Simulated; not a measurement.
Partial pair distribution functions of a relaxed model of amorphous carbon (C₁₅₀), broadened by 0.06 Å; density 2.37 g/cm³. Method: PBE-D3(BJ), scalar-relativistic without spin-orbit coupling (plane waves to 420 eV, PAW).

Preparation: random packing, a CHGNet melt and quench, and a DFT relaxation. The hot cell started wider than the set density and was brought back towards it in steps. It is the lowest in DFT energy of 4 quenches. It is a model cell: composition and starting density were chosen by hand, and all elements were melted together. The geometry includes D3(BJ) dispersion. A short ab initio anneal came between quench and relaxation. Its density started from a set value of 2.65 and ended at 2.37 g/cm³. Cooling (nominally 820 K/ps over its main leg) ran many orders faster than in experiment, which tends to leave more defects and strain. One small periodic cell is one sample of the glass; other quenches scatter about these values. Volume and shape were free in the relaxation. On a 2×2×2 Γ-centred mesh force components of up to 0.14 eV/Å stay, since the relaxation ran on one k-point at (1/4, 1/4, 1/4).

```json
[
 {"r (Å)": "1.15", "g C-C": "0.00"},
 {"r (Å)": "1.25", "g C-C": "0.23"},
 {"r (Å)": "1.35", "g C-C": "2.46"},
 {"r (Å)": "1.45", "g C-C": "4.42"},
 {"r (Å)": "1.55", "g C-C": "2.20"},
 {"r (Å)": "1.65", "g C-C": "0.53"},
 {"r (Å)": "1.75", "g C-C": "0.06"},
 {"r (Å)": "1.85", "g C-C": "0.01"},
 {"r (Å)": "1.95", "g C-C": "0.00"},
 {"r (Å)": "2.05", "g C-C": "0.03"},
 {"r (Å)": "2.15", "g C-C": "0.10"},
 {"r (Å)": "2.25", "g C-C": "0.40"},
 {"r (Å)": "2.35", "g C-C": "1.39"},
 {"r (Å)": "2.45", "g C-C": "2.19"},
 {"r (Å)": "2.55", "g C-C": "1.79"},
 {"r (Å)": "2.65", "g C-C": "1.18"},
 {"r (Å)": "2.75", "g C-C": "0.87"},
 {"r (Å)": "2.85", "g C-C": "0.82"},
 {"r (Å)": "2.95", "g C-C": "0.86"},
 {"r (Å)": "3.05", "g C-C": "0.71"},
 {"r (Å)": "3.15", "g C-C": "0.68"},
 {"r (Å)": "3.25", "g C-C": "0.73"},
 {"r (Å)": "3.35", "g C-C": "0.80"},
 {"r (Å)": "3.45", "g C-C": "0.95"},
 {"r (Å)": "3.55", "g C-C": "1.11"},
 {"r (Å)": "3.65", "g C-C": "1.23"},
 {"r (Å)": "3.75", "g C-C": "1.39"},
 {"r (Å)": "3.85", "g C-C": "1.17"},
 {"r (Å)": "3.95", "g C-C": "0.95"},
 {"r (Å)": "4.05", "g C-C": "0.91"},
 {"r (Å)": "4.15", "g C-C": "0.95"},
 {"r (Å)": "4.25", "g C-C": "1.01"},
 {"r (Å)": "4.35", "g C-C": "1.12"},
 {"r (Å)": "4.45", "g C-C": "1.03"},
 {"r (Å)": "4.55", "g C-C": "0.99"},
 {"r (Å)": "4.65", "g C-C": "1.05"},
 {"r (Å)": "4.75", "g C-C": "1.11"},
 {"r (Å)": "4.85", "g C-C": "1.10"},
 {"r (Å)": "4.95", "g C-C": "1.10"},
 {"r (Å)": "5.05", "g C-C": "1.00"},
 {"r (Å)": "5.15", "g C-C": "0.96"},
 {"r (Å)": "5.25", "g C-C": "0.98"},
 {"r (Å)": "5.35", "g C-C": "0.94"}
]
```

Within 1.80 Å each C has 3.15 C neighbours on average.
